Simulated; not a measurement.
```
CELL_PARAMETERS angstrom
      3.66813     0.00000     0.00000
      0.00000     3.66813     0.00000
      0.00000     0.00000     3.66813
ATOMIC_POSITIONS crystal
  Fe 0.00000 0.50000 0.50000
  Fe 0.50000 0.00000 0.50000
  Fe 0.50000 0.50000 0.00000
  Pt 0.00000 0.00000 0.00000
```
The run started spin-polarised, in ferromagnetic order.

Ferromagnetic order is imposed and kept at all temperatures. The cell is a database entry relaxed within its symmetry; it need not be the phase found at ambient conditions. Spin-orbit coupling is not included.

Question: Can a quasi-harmonic thermal-expansion study with PBEsol be run from this cell?

Answer: Not as set up; a weak instability or too coarse a mesh can cause this, and the two were not told apart (phonon / k mesh 3×3×3 / 9×9×9, smearing 0.15 eV). The program stopped with this message, in which cell 4 is the equilibrium cell that the run found itself (a = 3.677 Å):

```
vibrations stand at or below zero in cell 4 (0.444 modes a cell, the lowest at -19.7 cm⁻¹): the crystal is at no minimum there, or its k-points are too few: type the crystal that it becomes, another pressure, or a denser kpoints.mp_grid, in a new run
```

The stability of the electronic state in cell 4 was not checked either. The PAW data sets were generated under PBE and serve the other functionals too.

Keys are those of the program.
